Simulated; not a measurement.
Hexagonal close-packed Ag under load (space group P6_3/mmc; ordinary silver is face-centred cubic), PBEsol, DFPT electron-phonon coupling, linearised Boltzmann equation. Condition of this run: biaxial stress xx = yy = 3 GPa (compression positive) (the target of the relaxation). Phonon-limited resistivity 1.84 μΩ·cm at 300 K along z (a = (2.82, 0.00, 0.00) Å; b = (-1.41, 2.44, 0.00) Å; c = (0.00, 0.00, 4.76) Å), 2.49 μΩ·cm at 400 K, current-weighted mean free path 50 nm, Drude plasma energy 9.07 eV.

**Question.** What temperature coefficient of resistance follows, and how does it compare with 1/T?

**Answer.** (ρ₄₀₀ − ρ₃₀₀)/(100 K × ρ₃₀₀) = 3.53×10⁻³ K⁻¹, against 1/T = 3.33×10⁻³ K⁻¹ for a resistivity proportional to T. It lies higher because phonons are still being populated at 300 K; impurities would add a constant and lower it.

**Question.** Estimate the electronic thermal conductivity at 300 K by the Wiedemann-Franz law (L₀ = 2.44×10⁻⁸ W·Ω/K²).

**Answer.** L₀T/ρ = 2.44×10⁻⁸ × 300/(1.84×10⁻⁸) = 398 W/(m·K). Inelastic scattering puts the true Lorenz number somewhat under L₀ near and below the Debye temperature.

**Question.** What Drude relaxation time do resistivity and plasma energy imply?

**Answer.** ω_p = 1.38e16 s⁻¹, so τ = 1/(ε₀ ω_p² ρ) = 32.3 fs, a damping ħ/τ of 20.4 meV.

A metal at this level (no band gap). Only scattering by harmonic phonons is included (no impurities, grain boundaries, electron-electron scattering or thermal expansion). Spin-orbit coupling is left out. Halving the electron mesh (36x36x20) moves the resistivity by up to 3 % at 300 K, the mean free path by up to 4 %. Smearing 0.20 eV; phonons on a 6x6x3 q mesh, which this run doesn't test.
